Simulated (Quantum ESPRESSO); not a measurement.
Quantum ESPRESSO run on Pb (Fm-3m, 2 atoms in the cell): self-consistent single point.

Level of theory: LDA (PZ), PSlibrary ultrasoft (LDA) pseudopotentials (plane waves; Quantum ESPRESSO).

The change in words: 1 x 2 x 1 supercell, mesh divided and rounded up; K_POINTS: automatic 11 11 11 0 0 0 → automatic 11 6 11 0 0 0. Reference geometry:
```yaml
crystal:
  lattice:
    - [0.00000, 2.49476, 2.49476]
    - [2.49476, 0.00000, 2.49476]
    - [2.49476, 2.49476, 0.00000]
  atoms:
    - { symbol: Pb, position: [0.00000, 0.00000, 0.00000] }
```

Reference input (self-consistent single point, DFT, LDA (PZ), plane waves, PSlibrary ultrasoft (LDA) pseudopotentials): ecutwfc = 55 Ry; ecutrho = 330 Ry; occupations = smearing; smearing = cold; degauss = 0.0073499 Ry; potentials = {Pb: Pb.pz-dn-rrkjus_psl.1.0.0.UPF}; K_POINTS = automatic 11 11 11 0 0 0; conv_thr = 1e-10 Ry. This run's input differs from it in these lines:

```diff
@@ -10,3 +10,3 @@
     ibrav = 0
-    nat = 1
+    nat = 2
     ntyp = 1
@@ -25,7 +25,8 @@
 Pb    0.00000000    0.00000000    0.00000000
+Pb    2.49475500    0.00000000    2.49475500
 K_POINTS automatic
-11 11 11  0 0 0
+11 6 11  0 0 0
 CELL_PARAMETERS angstrom
    0.00000000     2.49475500     2.49475500
-   2.49475500     0.00000000     2.49475500
+   4.98951000     0.00000000     4.98951000
    2.49475500     2.49475500     0.00000000
```

Output (repeated stretches shortened):

```
     Self-consistent Calculation

     iteration #  1     ecut=    55.00 Ry     beta= 0.70

     Threshold (ethr) on eigenvalues was too large:
     Diagonalizing with lowered threshold

     total energy              =    -270.62184799 Ry
     estimated scf accuracy    <       0.00504135 Ry

     iteration #  2     ecut=    55.00 Ry     beta= 0.70

     total energy              =    -270.62295456 Ry
     estimated scf accuracy    <       0.00039366 Ry

     iteration #  3     ecut=    55.00 Ry     beta= 0.70

     total energy              =    -270.62300936 Ry
     estimated scf accuracy    <       0.00001298 Ry

   [... 3 blocks of this kind left out ...]

     iteration #  7     ecut=    55.00 Ry     beta= 0.70

     total energy              =    -270.62301162 Ry
     estimated scf accuracy    <          4.5E-09 Ry

     iteration #  8     ecut=    55.00 Ry     beta= 0.70
     End of self-consistent calculation

     Number of k-points >= 100: set verbosity='high' to print the bands.

     the Fermi energy is    10.4783 ev

!    total energy              =    -270.62301163 Ry
     estimated scf accuracy    <          2.8E-12 Ry
     smearing contrib. (-TS)   =       0.00009638 Ry
     internal energy E=F+TS    =    -270.62310801 Ry

     convergence has been achieved in   8 iterations

     Forces acting on atoms (cartesian axes, Ry/au):

     atom    1 type  1   force =     0.00000000    0.00000000    0.00000000
     atom    2 type  1   force =     0.00000000    0.00000000    0.00000000

     Total force =     0.000000     Total SCF correction =     0.000000

          total   stress  (Ry/bohr**3)                   (kbar)     P=      -43.22
  -0.00029380   0.00000749  -0.00000749          -43.22        1.10       -1.10
   0.00000749  -0.00029380   0.00000749            1.10      -43.22        1.10
  -0.00000749   0.00000749  -0.00029380           -1.10        1.10      -43.22

   JOB DONE.
```

The run converged in 8 iterations. Against the reference run the free energy hardly moves (within 1 meV/atom) and the pressure goes from -4.45 to -4.32 GPa. Both cells describe the same crystal, so this shift and the small off-diagonal stresses are artefacts of the k-mesh: 11 doesn't halve evenly, and the rounded mesh samples different points and breaks the cubic symmetry.

The starting cell comes from a database of computed structures (which also holds hypothetical and non-ambient phases and stackings), without a prior relaxation at this level. With a pressure of about -4 GPa the cell is away from its equilibrium volume at this level.

Cost on one core of a shared machine: roughly 3 min.
